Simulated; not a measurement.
The reference is Be in the hcp (Mg type) structure (space group P6_3/mmc, No. 194; a = 2.257 Å, c = 3.553 Å).

Structures relaxed with Kohn–Sham DFT with the PBEsol functional, run with PAW and 420 eV plane waves, spin-orbit coupling left out.

Base:

Simulated powder pattern, Cu Kα1, λ = 1.54056 Å (kinematic, ideal powder, no thermal factors, no anomalous dispersion; the 10 strongest lines at most, above 2 %, up to 2θ = 90°):

```tsv
2θ (°)	I/Imax (%)	hkl
46.41	26	(100)
51.39	25	(002)
53.46	100	(101)
71.74	14	(102)
86.08	19	(110)
```

After one change:

Simulated powder pattern, Cu Kα1, λ = 1.54056 Å (kinematic, ideal powder, no thermal factors, no anomalous dispersion; the 10 strongest lines at most, above 2 %, up to 2θ = 90°):

| 2θ (°) | I/Imax (%) |
|---|---|
| 46.28 | 26 |
| 51.26 | 25 |
| 53.30 | 100 |
| 71.52 | 14 |
| 85.78 | 19 |

Task: Which change produced these results?
(A) pressure 0.9 GPa
(B) pressure 9 GPa
(C) pressure −1 GPa
(D) pressure 15 GPa

Result: C, pressure −1 GPa. Its volume per atom is 7.90 Å³ against 7.84 Å³, and its space group is P6_3/mmc (No. 194).

Load acts through the strain it causes; cell and atoms are relaxed under it. Whether these cells are dynamically stable was not tested. No other phases were tried under pressure.
